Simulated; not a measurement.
**F on the O site (F_O) (beta Ga2O3 host)**

Level of theory: PBE, PAW (plane waves to 420 eV). Cell: 160 sites, 1×4×2 repeats of a cell of 20 atoms; final energies on a Γ-point mesh. Site at the start: the O(3) site. Finite-size correction: monopole term and site-potential alignment. Dielectric constants: PBE linear response of the host. Host gap at this level: 2.00 eV. Zone-centre sampling of a cell this small can put levels off by half an eV or more. PBE underestimates the host's gap, which shifts levels and can delocalise carriers. Spin–orbit coupling is left out. Each state is the lowest found from its start.

Charges with a result: +1, 0, −1. Others weren't obtained, and one of them could lie lower, also by skipping a charge.

```
charge         moment (μB)  point group  largest move off a lattice site (Å)  image correction with alignment (eV)
------  ------------------  -----------  -----------------------------------  ------------------------------------
+1      not spin-polarised           Cs                                 0.27                                  0.13
0*                quenched            –                                 0.27                                     –
−1*     not spin-polarised           Cs                                 0.26                                     –
```

* At this level the carrier isn't localised at the defect: at charge 0 electrons occupy the conduction band; at charge −1 electrons occupy the conduction band. Such a state is shallow or no state of the defect, and this cell gives it no level.

Point groups are those of the whole cell at tolerances of 0.03 and 0.1 Å ("near" where only the looser one holds); none is given for unsettled states.

Starting moments that weren't kept: charge 0 began with 1 μB and ended with 0.0.

Not the lowest form: the same atoms on another site or from another start ended lower, by 0.17 eV at charge +1.

Flagged in the runs: a host whose relaxation on this sampling wasn't shown to rest, zone-centre sampling.
